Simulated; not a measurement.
Consider C in the diamond structure (space group Fd-3m, No. 227; a = 3.572 Å). Axes: x, y, z lie along the cube axes.

Levels (PAW, earlier PAW set): PBE (420 eV, no spin-orbit coupling); HSE06 (420 eV, no SOC).

Its gap is 4.13 eV with PBE and 5.28 eV with HSE06.

Modification: tensile biaxial strain of 2.33 % in the plane normal to [110], as in epitaxy on a mismatched substrate; the out-of-plane cell vector and the atoms relax.

With PBE the gap becomes 3.86 eV.

**Question.** If the HSE06 correction stayed the same, what would the HSE06 gap be, and what does the HSE06 run give?

**Answer.** A rigid correction of +1.15 eV gives 5.01 eV. The HSE06 run gives 5.00 eV, so the two effects roughly add.

A biaxial case was relaxed in a doubled cell and then solved in the primitive one. Single points use the geometry relaxed with PBE. The hybrid gap comes from the SCF mesh plus the semilocal run's edge points and a few special points and is an upper bound. Stability against distortions was not tested.
